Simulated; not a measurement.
The starting structures come from a database of crystals and need not be the phases stable at ambient conditions.

By PBEsol, the system below comes out a metal.

A figure of merit of an interconnect metal is its ballistic conductance per area.

Consider the following.

```
Cr3Si
1.0
    4.48124     0.00000     0.00000
    0.00000     6.33743     0.00000
    0.00000     3.16872     3.16872
Cr Si
6 2
Direct
  0.75000   0.00000   0.50000
  0.25000   0.00000   0.50000
  0.50000   0.75000   0.25000
  0.50000   0.25000   0.75000
  0.00000   0.50000   0.75000
  0.00000   0.50000   0.25000
  0.50000   0.50000   0.00000
  0.00000   0.00000   0.00000
```

The cell is taken as given; by PBEsol it stands under a pressure of -2.8 GPa.

The current flows along the normal of the first two printed cell vectors, the (110) plane of the conventional cell. No spin-orbit coupling; the value is a mean over 0.1 eV about the Fermi level.

Question: Compute, with PBEsol run with an electronic-structure code, the ballistic conductance per area.

Answer: 0.87 × 10¹⁵ S/m² for both spins.
